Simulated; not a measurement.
Consider interstitial H in monoclinic ZrO2 strained by +1.5 % along x and y, z held, charge state -1. These are PBE, PAW (plane waves to 420 eV) values and carry that method's errors.

Cell of 96 host sites held at the strained lattice (strain from the relaxed PBE one, atoms relaxed); the Γ point alone; Fermi-Dirac width 0.01 eV, spin-restricted; finite-size errors left in. No zero-point or tunnelling terms. The charge state is imposed; whether it is stable for some Fermi level was not computed. Sites that were not tried may lie lower. At one site or more, about 1.0 electron(s) of the cell lie at energies of the host's conduction band, so they may not be on the defect.

The step: one H atom jumps by itself; the atom moves 2.02 Å along (-0.33, 0.11, -0.23) of the unit cell; the moving atom starts with neighbours O at 2.17, O at 2.19, O at 2.21, O at 2.28; Zr at 2.02, Zr at 2.04, Zr at 2.45 Å and ends with O at 0.98, O at 2.10 Å. On the band's own sampling the forward barrier is 2.28 eV. Harmonic modes of the moving H atom alone, all others held, come from finite differences of 0.015 Å. The saddle point's order was not checked.

### Question
Which three frequencies does the atom have at the start and at the saddle point?

### Answer
start 25.4, 37.9, 39.9 THz; saddle point 35.9i, 25.1 and 43.3 THz.

### Question
What attempt frequency and zero-point change of the barrier follow from these modes alone, and what classical rate at 500 K?

### Answer
ν = (25.4 × 37.9 × 39.9) / (25.1 × 43.3) ≈ 35 THz. The zero-point energy changes the barrier by h/2 × (68.4 − 103.2) THz = -0.072 eV. The classical rate is ν exp(−2.28/0.0431) ≈ 4e-10 s⁻¹. One atom's modes give a rough prefactor, not that of the whole cell.
